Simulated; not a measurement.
Consider a (001) superlattice of 2 layers of MgSe and 10 of CdSe (both in the rock salt type), in-plane lattice that of MgSe; the cell holds Mg2Se12Cd10 (CdSe held in this type, which need not be the stable form).

The numbers are results of PBE (plane waves to 420 eV, PAW), not measurements. No spin–orbit coupling; PBE gaps are too small against experiment. Its k-point mesh 8×8×1, Fermi–Dirac width 0.01 eV.

### Question
Predict its period and gap.

### Answer
period: 35.20 Å
in-plane lattice vector: 3.895 Å
strain of bulk CdSe held on this lattice, in plane and along the normal: -4.00 %, then +3.47 %
PBE gap of the superlattice over the mesh and listed points off it: closed, bands overlapping by 0.5 eV, a closing that PBE's small gaps can cause
